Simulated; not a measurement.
Start of a relaxation of a (6,6) WS2 nanotube:

```yaml
crystal:
  lattice:
    - [24.50000, 0.00000, 0.00000]
    - [0.00000, 24.50000, 0.00000]
    - [0.00000, 0.00000, 3.18000]
  atoms:
    - { symbol: W, position: [0.71142, 0.53728, 0.50000] }
    - { symbol: S, position: [0.64203, 0.55169, 0.00000] }
    - { symbol: S, position: [0.76144, 0.59516, 0.00000] }
    - { symbol: S, position: [0.59715, 0.61578, 0.50000] }
    - { symbol: W, position: [0.66446, 0.63799, 0.00000] }
    - { symbol: S, position: [0.67884, 0.71313, 0.50000] }
    - { symbol: W, position: [0.57342, 0.70173, 0.50000] }
    - { symbol: S, position: [0.52625, 0.64885, 0.00000] }
    - { symbol: S, position: [0.54831, 0.77399, 0.00000] }
    - { symbol: S, position: [0.44831, 0.64203, 0.50000] }
    - { symbol: W, position: [0.46272, 0.71142, 0.00000] }
    - { symbol: S, position: [0.40484, 0.76144, 0.50000] }
    - { symbol: W, position: [0.36201, 0.66446, 0.50000] }
    - { symbol: S, position: [0.38422, 0.59715, 0.00000] }
    - { symbol: S, position: [0.28687, 0.67884, 0.00000] }
    - { symbol: S, position: [0.35115, 0.52625, 0.50000] }
    - { symbol: W, position: [0.29827, 0.57342, 0.00000] }
    - { symbol: S, position: [0.22601, 0.54831, 0.50000] }
    - { symbol: W, position: [0.28858, 0.46272, 0.50000] }
    - { symbol: S, position: [0.35797, 0.44831, 0.00000] }
    - { symbol: S, position: [0.23856, 0.40484, 0.00000] }
    - { symbol: S, position: [0.40285, 0.38422, 0.50000] }
    - { symbol: W, position: [0.33554, 0.36201, 0.00000] }
    - { symbol: S, position: [0.32116, 0.28687, 0.50000] }
    - { symbol: W, position: [0.42658, 0.29827, 0.50000] }
    - { symbol: S, position: [0.47375, 0.35115, 0.00000] }
    - { symbol: S, position: [0.45169, 0.22601, 0.00000] }
    - { symbol: S, position: [0.55169, 0.35797, 0.50000] }
    - { symbol: W, position: [0.53728, 0.28858, 0.00000] }
    - { symbol: S, position: [0.59516, 0.23856, 0.50000] }
    - { symbol: W, position: [0.63799, 0.33554, 0.50000] }
    - { symbol: S, position: [0.61578, 0.40285, 0.00000] }
    - { symbol: S, position: [0.71313, 0.32116, 0.00000] }
    - { symbol: S, position: [0.64885, 0.47375, 0.50000] }
    - { symbol: W, position: [0.70173, 0.42658, 0.00000] }
    - { symbol: S, position: [0.77399, 0.45169, 0.50000] }
```

Level of theory: PBE (plane waves to 420 eV, PAW). Mesh 1×1×10. No spin polarisation, so a magnetic state wasn't tested. One-dimensional cell, images about 11 Å apart. An idealised model, rolled from the flat sheet. Values not marked SOC lack spin–orbit coupling. Fermi–Dirac width 0.02 eV. Atoms and the period are free.

Q: What does it relax into, and how much energy is released?

A: The free energy falls by 8.037 eV a period.

```yaml
crystal:
  lattice:
    - [24.50000, 0.00000, 0.00000]
    - [0.00000, 24.50000, 0.00000]
    - [0.00000, 0.00000, 3.21943]
  atoms:
    - { symbol: W, position: [0.73404, 0.54119, 0.50000] }
    - { symbol: S, position: [0.66499, 0.55713, 0.00000] }
    - { symbol: S, position: [0.77736, 0.60354, 0.00000] }
    - { symbol: S, position: [0.61432, 0.63197, 0.50000] }
    - { symbol: W, position: [0.68209, 0.65269, 0.00000] }
    - { symbol: S, position: [0.68843, 0.72835, 0.50000] }
    - { symbol: W, position: [0.58135, 0.72328, 0.50000] }
    - { symbol: S, position: [0.53302, 0.67145, 0.00000] }
    - { symbol: S, position: [0.54901, 0.79197, 0.00000] }
    - { symbol: S, position: [0.44287, 0.66499, 0.50000] }
    - { symbol: W, position: [0.45881, 0.73404, 0.00000] }
    - { symbol: S, position: [0.39646, 0.77736, 0.50000] }
    - { symbol: W, position: [0.34731, 0.68209, 0.50000] }
    - { symbol: S, position: [0.36803, 0.61432, 0.00000] }
    - { symbol: S, position: [0.27165, 0.68843, 0.00000] }
    - { symbol: S, position: [0.32855, 0.53302, 0.50000] }
    - { symbol: W, position: [0.27672, 0.58135, 0.00000] }
    - { symbol: S, position: [0.20803, 0.54901, 0.50000] }
    - { symbol: W, position: [0.26596, 0.45881, 0.50000] }
    - { symbol: S, position: [0.33501, 0.44287, 0.00000] }
    - { symbol: S, position: [0.22264, 0.39646, 0.00000] }
    - { symbol: S, position: [0.38568, 0.36803, 0.50000] }
    - { symbol: W, position: [0.31791, 0.34731, 0.00000] }
    - { symbol: S, position: [0.31157, 0.27165, 0.50000] }
    - { symbol: W, position: [0.41865, 0.27672, 0.50000] }
    - { symbol: S, position: [0.46698, 0.32855, 0.00000] }
    - { symbol: S, position: [0.45099, 0.20803, 0.00000] }
    - { symbol: S, position: [0.55713, 0.33501, 0.50000] }
    - { symbol: W, position: [0.54119, 0.26596, 0.00000] }
    - { symbol: S, position: [0.60354, 0.22264, 0.50000] }
    - { symbol: W, position: [0.65269, 0.31791, 0.50000] }
    - { symbol: S, position: [0.63197, 0.38568, 0.00000] }
    - { symbol: S, position: [0.72835, 0.31157, 0.00000] }
    - { symbol: S, position: [0.67145, 0.46698, 0.50000] }
    - { symbol: W, position: [0.72328, 0.41865, 0.00000] }
    - { symbol: S, position: [0.79197, 0.45099, 0.50000] }
```
